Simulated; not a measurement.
The parent structure is MgSe in the rock salt structure (space group Fm-3m, No. 225).

```xyz
2
Lattice="0.0000 2.7248 2.7248 2.7248 0.0000 2.7248 2.7248 2.7248 0.0000" Properties=species:S:1:pos:R:3 pbc="T T T"
Mg     0.0000     0.0000     0.0000
Se     2.7248     2.7248     2.7248
```

Cartesian axes are those of the cell as printed.

Calculations: PBEsol/PAW, no spin-orbit coupling.

Base values:

- Smallest direct gap: 2.50 eV
- Band gap: 1.78 eV

The change: tensor shear ε_xy = +0.57 % (engineering shear γ = 0.0114); the atoms relax in the strained cell.

Task: What happens to the energy relative to the base?

Result: The energy goes up by 0.4 meV/atom.

Task: Predict the new smallest direct gap.

Result: The smallest direct gap decreases by 0.057 eV, from 2.50 eV to 2.45 eV.

Task: What happens to the band gap?

Result: The band gap drops by 0.06 eV (1.78 eV → 1.72 eV).

Whether these cells are dynamically stable was not tested.
